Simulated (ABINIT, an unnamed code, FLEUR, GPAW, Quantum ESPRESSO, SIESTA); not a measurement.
**Code comparison for ScIn2 (Cmmm, 6 atoms in the cell)**

Self-consistent single point.

```
ScIn2
1.0
    2.23410    -6.82859     0.00000
    2.23410     6.82859     0.00000
    0.00000     0.00000     4.45889
Sc In
2 4
Direct
  0.84357   0.15643   0.50000
  0.15643   0.84357   0.50000
  0.67608   0.32392   0.00000
  0.32392   0.67608   0.00000
  0.50000   0.50000   0.50000
  0.00000   0.00000   0.00000
```

All programs got the same cell, k-point mesh and kind of occupations (in the unnamed code's words: kpoints.mp_grid.grid = 4 4 4; scf.occupations.method = gaussian; scf.occupations.width = 0.272 eV); potentials, basis and cutoffs are each program's usual ones.

```json
[
 {"code": "ABINIT", "model": "PBEsol, norm-conserving pseudopotentials (PseudoDojo nc-sr-04 PBEsol standard)", "pressure (GPa)": "-2.12", "largest force (eV/Å)": "0.017", "k-points": "21", "cutoff": "39 Ha"},
 {"code": "FLEUR", "model": "PBEsol, all-electron FLAPW (FLEUR), scalar-relativistic valence", "pressure (GPa)": "–", "largest force (eV/Å)": "0.017", "k-points": "21", "cutoff": "Kmax 3.8 1/bohr"},
 {"code": "SIESTA", "model": "GGA PBEsol, numerical atomic orbitals DZP, PseudoDojo PBEsol standard norm-conserving potentials (rewritten from UPF to PSML)", "pressure (GPa)": "-3.31", "largest force (eV/Å)": "0.024", "k-points": "44", "cutoff": "grid 300 Ry"},
 {"code": "unnamed code", "model": "PBEsol, PAW files made with PBE", "pressure (GPa)": "-2.20", "largest force (eV/Å)": "0.020", "k-points": "21", "cutoff": "default"},
 {"code": "Quantum ESPRESSO", "model": "PBEsol, PseudoDojo standard norm-conserving (PBESOL) pseudopotentials", "pressure (GPa)": "-2.11", "largest force (eV/Å)": "0.017", "k-points": "21", "cutoff": "80 Ry"},
 {"code": "GPAW", "model": "PBEsol, GPAW PAW datasets PBEsol (made by gpaw-setup)", "pressure (GPa)": "-2.50", "largest force (eV/Å)": "0.029", "k-points": "21", "cutoff": "850 eV"}
]
```

Size of the force on each atom (eV/Å): Sizes of forces hide their directions.

| code | Sc1 | Sc2 | In3 | In4 | In5 | In6 |
|---|---|---|---|---|---|---|
| ABINIT | 0.017 | 0.017 | 0.011 | 0.011 | 0.000 | 0.000 |
| FLEUR | 0.017 | 0.017 | 0.009 | 0.009 | 0.000 | 0.000 |
| SIESTA | 0.001 | 0.001 | 0.024 | 0.024 | 0.000 | 0.000 |
| unnamed code | 0.020 | 0.020 | 0.014 | 0.014 | 0.000 | 0.000 |
| Quantum ESPRESSO | 0.017 | 0.017 | 0.011 | 0.011 | 0.000 | 0.000 |
| GPAW | 0.029 | 0.029 | 0.025 | 0.025 | 0.000 | 0.000 |

A dash marks a value that a program does not give, or that is left out as unsure.

The spread over the programs that give each value: pressure within 1.20 GPa; largest force within 0.012 eV/Å.

The starting cell comes from a database of computed structures (which also holds hypothetical and non-ambient phases and stackings), without a prior relaxation at this level. On the unnamed code's run: Without a gap this mesh is coarse (it stands for a supercell whose shortest vector is 18 Å).

Why do the programs differ, and what cannot be compared?

Differences of this kind can come from the potentials, where these differ, and from what each basis and cutoff leave unconverged. The zero of total energies and Fermi levels follows the potentials and each program's conventions, so they are not compared here. SIESTA uses small atom-centred bases, whose incompleteness enters pressures, forces and empty levels differently from a plane-wave cutoff. FLEUR treats all electrons, but the usual bases taken here (sphere radii, linearisation, local orbitals, empty states) were not tested for convergence, so the values are no reference for the others. The unnamed code's pressure is given at a fixed set of plane waves, as the other plane-wave codes print theirs. The programs reduce the same mesh by symmetry to different extents, which changes the work and not the result. In the pressure, SIESTA (by 1.15) lies more than 1 GPa from the median of the plane-wave programs.

The shared mesh is coarse (it stands for a supercell whose shortest vector is 18 Å), so the values are not converged in it.

Left out of this page: Elk (not drawn, or without a comparable value).

The unnamed code is a program for electronic structure.

Keys are those of the unnamed code.
